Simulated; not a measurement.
Consider the following.

```xyz
2
Lattice="-0.1148 3.1699 3.1699 3.1699 -0.1148 3.1699 3.1699 3.1699 -0.1148" Properties=species:S:1:pos:R:3 pbc="T T T"
Cd    -0.0247    -0.0247    -0.0247
Te     1.5810     1.5810     1.5810
```

Calculation: PBEsol with spin-orbit coupling, rigid bands (plane waves, PAW). Condition of this run: uniaxial stress along [111] of 2 GPa (compression positive) (the target of the relaxation). Cell: cell and atoms relaxed with PBEsol, then loaded as said.

**Question.** What conductivity effective mass do dilute holes have at 300 K, taken from the conductivity averaged over directions?

**Answer.** 0.26 mₑ. This is an average: under this stress the holes are lighter along [111] than across it.

**Question.** And the band gap?

**Answer.** 0.32 eV at this level; semilocal functionals usually fall short of the measured gap.

Rigid bands, one relaxation time for all states, no polarons.
